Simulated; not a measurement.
Take TaC in the rock salt structure (space group Fm-3m, No. 225; a = 4.462 Å; relaxed with 0.1 eV smearing) as the base. Axes: x, y, z lie along the cube axes.

All numbers come from an electronic-structure code, r2SCAN, PAW, cutoff 500 eV, no spin-orbit coupling.

One change was made to it. Results:

```tsv
quantity	base	after
volume per atom	11.107 Å³	10.515 Å³
shortest interatomic distance	2.231 Å	2.141 Å
```

Question: Which of these changes matches the shifts?
(A) isotropic strain +1.74 %
(B) biaxial strain −4.02 %, plane normal [110]
(C) 5 GPa uniaxial tension along z
(D) 8 GPa uniaxial compression along x

Answer: B, biaxial strain −4.02 %, plane normal [110], with the cell relaxed along the normal. For comparison, the shortest interatomic distance in the other runs: 5 GPa uniaxial tension along z gives 2.229 Å; isotropic strain +1.74 % gives 2.270 Å; 8 GPa uniaxial compression along x gives 2.208 Å.

Relaxations keep the symmetry that start and load share; stability was not tested. The cell may lie outside the range where this phase exists.
